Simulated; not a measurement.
wurtzite GaN: the defect C interstitial started as a split pair with N

Computed with PBE, PAW (plane waves to 420 eV). A 3×2×2 supercell of 96 sites was used; the energies come from a 2×2×2 shifted sampling of its zone. Site at the start: split with N. Energies of charged states are corrected for periodic images (point charge plus alignment at distant sites). Dielectric constants: PBE linear response of the host. Host gap at this level: 1.71 eV. Finite-size and sampling errors can reach tenths of an eV here. The semilocal functional narrows the gap, so deep levels can fall outside it. Spin–orbit coupling is left out. Each state is the lowest found from its start.

The name describes the start; the neighbours show where the added atom ended.

```csv
charge,moment (μB),largest move off a lattice site outside the split pair (Å),neighbours of the added atom at the end (Å),image correction with alignment (eV),above the lowest spin state (eV)
+2,not spin-polarised,0.46,"N 1.18, Ga 2.11, Ga 2.15, Ga 2.69, Ga 2.76",0.83,0.00
+1,1.0,0.41,"N 1.24, Ga 2.00, Ga 2.01, Ga 2.62, Ga 2.70",0.26,0.00
0,not spin-polarised,0.39,"N 1.30, Ga 1.94, Ga 1.98, Ga 2.50, Ga 2.66",0.00,0.00
0†,2.0,0.33,"N 1.31, Ga 1.93, Ga 1.93, Ga 2.57, Ga 2.67",0.01,0.15
−1*,1.0,0.34,"N 1.39, Ga 1.89, Ga 1.92, Ga 2.43, Ga 2.66",–,0.00
```

* At charge −1 the added electron lies above the conduction-band edge of PBE, so no level in the gap is given. The C–N bond still stretches from the neutral state, and as PBE narrows the gap, a deep level in the true gap isn't ruled out.

† A higher spin state that isn't settled.

Transition levels above the valence-band maximum: ε(+2/+1) = 0.84 eV; ε(+1/0) = 1.59 eV. On the lower envelope of the bound states, inside the gap: (+2/+1) at 0.84 eV; (+1/0) at 1.59 eV.

Flagged in the runs: a host whose relaxation on this sampling wasn't shown to rest, a strain field that reaches the edge of the cell.
